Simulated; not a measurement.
Take TiC in the rock salt structure (space group Fm-3m, No. 225; a = 4.333 Å; relaxed with 0.1 eV smearing) as the base. Axes: x, y, z lie along the cube axes.

All numbers come from PBE (plane waves to 420 eV, PAW, without spin-orbit coupling).

Strains are applied to the cell and any free atomic positions relax; under biaxial strain the out-of-plane vector relaxes too.

One change was made to it. Results:

The volume per atom decreases by 0.12 Å³, from 10.17 Å³ to 10.05 Å³; the band gap remains zero; the pressure (mean of the normal stresses, compression positive) goes from zero to 3.0 GPa.

**Question.** Which of these changes matches the shifts?
A. biaxial strain −0.83 %, plane normal [111], relaxed out of plane
B. biaxial strain −1.25 %, plane normal [111], relaxed out of plane
C. biaxial strain +0.42 %, plane normal [111], relaxed out of plane

**Answer.** A, biaxial strain −0.83 %, plane normal [111], relaxed out of plane. For comparison, the pressure in the other runs: biaxial strain −1.25 %, plane normal [111], relaxed out of plane gives 4.7 GPa; biaxial strain +0.42 %, plane normal [111], relaxed out of plane gives -1.5 GPa.

Whether these cells are dynamically stable was not tested. All final runs are without spin polarisation.

The program is a quantum-chemistry and plane-wave code.
